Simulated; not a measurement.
Time series of an NVE run of composition SiNi, cell Si24Ni24, brought to this temperature after a much hotter stage [in the run: it was liquid; density 5.30 g/cm³]. Method: PBE (plane waves, PAW). Free energies are counted from the first row's. On the run's last frame a denser k-mesh moved the forces by 0.021 eV/Å rms, the static pressure by -0.01 GPa and the free energy by -2 meV/atom, which is about how far such values are converged.

```tsv
t (fs)	F − F0 (eV)	E_kin (eV)	P (GPa)
0.0	0.000	8.060	-0.82
120.0	-0.640	8.698	-2.15
240.0	-0.637	8.696	-0.74
360.0	-0.959	9.015	-2.57
480.0	-0.357	8.417	-1.00
600.0	-0.440	8.498	-2.04
720.0	-0.643	8.699	-2.69
840.0	-0.858	8.915	-0.86
960.0	-0.625	8.681	-2.50
1080.0	0.813	7.249	-1.22
1200.0	-0.432	8.491	-0.53
1320.0	0.470	7.589	-0.83
1440.0	0.481	7.578	-0.34
1560.0	-0.660	8.719	-0.89
1680.0	-0.152	8.207	-0.44
1800.0	-0.959	9.019	-0.83
1920.0	-0.268	8.326	-0.59
2040.0	-0.075	8.133	-1.72
2160.0	-0.392	8.450	-0.90
2280.0	-1.350	9.409	-1.22
2400.0	-0.882	8.941	-0.73
2520.0	-1.783	9.843	-0.90
2640.0	-0.781	8.839	-1.34
2760.0	1.179	6.883	-0.73
2880.0	-0.889	8.948	-1.66
3000.0	-0.421	8.478	0.58
3120.0	0.065	7.993	0.55
3240.0	-0.140	8.200	0.77
3360.0	-2.263	10.316	-1.43
3480.0	-0.768	8.828	-2.62
3600.0	-1.142	9.203	0.83
3720.0	-1.533	9.588	1.01
3840.0	-0.610	8.666	0.03
3960.0	0.773	7.290	0.97
4080.0	-0.770	8.832	-0.41
4200.0	-0.379	8.440	-0.67
4320.0	-1.800	9.855	-1.13
4440.0	0.427	7.630	1.99
4560.0	-0.722	8.778	1.28
4680.0	0.089	7.971	-0.91
4800.0	-2.106	10.160	-1.89
4920.0	-0.974	9.031	-1.03
5040.0	0.712	7.347	0.02
5160.0	-1.276	9.336	-1.21
5280.0	-1.137	9.194	1.00
5400.0	-1.628	9.683	0.09
5520.0	-0.103	8.161	0.45
5640.0	-0.133	8.193	0.82
5760.0	-0.153	8.209	-1.10
5880.0	0.455	7.605	-0.34
6000.0	0.306	7.752	-0.44
```

**Question.** Estimate the mean temperature and pressure of the run and judge its energy conservation.

**Answer.** With 3N − 3 = 141 degrees of freedom, T = 2⟨E_kin⟩/((3N − 3)k_B) = 1428 ± 5 K over all steps; mean pressure -0.75 ± 0.20 GPa; F + E_kin drifts by 0.00 meV/atom per ps, negligible against the kinetic energy.
